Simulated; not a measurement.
Amorphous alumina (Al28O42)

It comes from a melt-quench run on a machine-learned potential (CHGNet), relaxed afterwards by DFT. O atoms were pushed apart under 1.9 Å during the dynamics, to hinder bonds among them. The hot cell started wider than the set density and was brought back towards it in steps. It is the lowest in DFT energy of 8 quenches. It is a model cell: composition and starting density were chosen by hand, and all elements were melted together. No dispersion term was used.

Methods: PBE, scalar-relativistic without spin-orbit coupling; r2SCAN, scalar-relativistic without spin-orbit coupling; HSE06, scalar-relativistic without spin-orbit coupling. Geometry, pressure, stress and energy are those of the PBE run. Its sampling: a 2×2×2 Γ-centred mesh; Fermi-Dirac width 0.02 eV; no spin polarisation. Other functionals are single points at the zone centre (r2SCAN at 500 eV; exact exchange cut at the cell's faces), free to take moments where seeds were set. At PBE the levels at the filled edge of the gap are localised (band-tail or defect states), and the nearest spread-out levels lie 4.3 eV apart at the zone centre.

The number of atoms in the cell is 70. The density (held, not predicted) is 3.16 g/cm^3, the volume per atom comes out as 10.73 Å³ and the pressure on a 2×2×2 Γ-centred mesh comes out as 1.27 GPa. The largest force and stress component on that mesh (the relaxation ran on the zone centre alone) comes out as 0.04 eV/Å and 1.3 GPa and the energy relative to corundum (lowest mix at this level among the phases computed, not always the ambient ones) is 0.140 eV/atom. The level gap on a 2×2×2 Γ-centred mesh (PBE) comes out as 3.41 eV and the level gap at the zone centre (PBE) comes out as 3.40 eV. The level gap at the zone centre (r2SCAN) is 4.05 eV and the level gap at the zone centre (HSE06) is 5.08 eV.

Cut-offs for bonds: Al-Al 2.66 Å, Al-O 2.46 Å, O-O 1.58 Å. Two cations that share two anions don't count as bonded, nor two that share one unless they lie closer than Al-Al 2.59 Å.

```json
{
  "Mean coordination of Al by anions": "4.71 (12 with 4, 12 with 5, 4 with 6)",
  "Mean coordination of O": "3.14 (2 with 2, 33 with 3, 6 with 4, 1 with 5)",
  "Mean Al-O bond": "1.867 Å (spread 0.131 Å, 132 counted)",
  "Bond angle at Al": "mean 106.6°, spread 24.1°"
}
```

Its density started from a set value of 3.16 g/cm³. Cooling (nominally 140 K/ps over its main leg) ran many orders faster than in experiment, which tends to leave more defects and strain. One small periodic cell is one sample of the glass; other quenches scatter about these values. The volume was held where the preparation left it and the shape relaxed, at a PBE pressure of 1.3 GPa. Stress components on the final sampling reach 1.3 GPa.
